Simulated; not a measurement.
Al (fcc), Σ27 (115) [1-10] symmetric tilt. One Zn atom replaces one Al atom in a bicrystal of 44 atoms (one solute to 42 Å² of one boundary, a high coverage); atoms relaxed, cell held. Energies count from the site farthest from both boundaries, which lies only 4.1 Å away; negative means that the solute is drawn to the site. The cell is neutral. k-points: Γ-centred 2×11×2 mesh; occupations: Fermi-Dirac, 0.10 eV; spin polarisation not allowed. Spin-orbit coupling is left out.

Sites tried, by distance from the nearest boundary plane (Å): 0.14, 0.14, 1.22, 1.22.

### Question
Does Zn segregate by PBE run with an electronic-structure code, and with what energy at each site?

### Answer
0.14 Å: 0.03 eV; 0.14 Å: 0.03 eV; 1.22 Å: 0.06 eV; 1.22 Å: 0.06 eV. No site tried binds it by more than 0.05 eV.
